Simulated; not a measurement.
ZrSiO4, pressure series

Start from ZrSiO₄ (space group I4_1/amd, No. 141).

```yaml
crystal:
  lattice:
    - [-3.31189, 3.31189, 2.99432]
    - [3.31189, -3.31189, 2.99432]
    - [3.31189, 3.31189, -2.99432]
  atoms:
    - { symbol: O, position: [0.13688, 0.32090, 0.81597] }
    - { symbol: O, position: [0.61312, 0.92910, 0.68403] }
    - { symbol: O, position: [0.24507, 0.92910, 0.31597] }
    - { symbol: O, position: [0.50493, 0.32090, 0.18403] }
    - { symbol: O, position: [0.67910, 0.86312, 0.18403] }
    - { symbol: O, position: [0.07090, 0.75493, 0.68403] }
    - { symbol: O, position: [0.07090, 0.38688, 0.31597] }
    - { symbol: O, position: [0.67910, 0.49507, 0.81597] }
    - { symbol: Si, position: [0.50000, 0.50000, 0.00000] }
    - { symbol: Si, position: [0.25000, 0.75000, 0.50000] }
    - { symbol: Zr, position: [0.75000, 0.25000, 0.50000] }
    - { symbol: Zr, position: [0.00000, 0.00000, 0.00000] }
```

Cell and atoms are relaxed at each pressure.

Computed with r2SCAN (PAW, no SOC).

Notes on the quantities. enthalpy: H = E + PV relative to the base's energy.

| variant | lattice parameter a | smallest direct gap | enthalpy |
|---|---|---|---|
| base | 6.624 Å | 5.46 eV | – |
| pressure −1 GPa | 6.635 Å | 5.43 eV | -0.07 eV/atom |
| pressure 3 GPa | 6.590 Å | 5.56 eV | +0.20 eV/atom |
| pressure 7 GPa | 6.549 Å | 5.68 eV | +0.47 eV/atom |
| pressure 15 GPa | 6.479 Å | 5.90 eV | +0.99 eV/atom |
| pressure 50 GPa | 6.259 Å | 6.52 eV | +3.14 eV/atom |
| pressure 100 GPa | 6.057 Å | 7.03 eV | +5.92 eV/atom |

Load acts through the strain it causes; cell and atoms are relaxed under it. Stability against distortions was not tested. No other phases were tried under pressure.
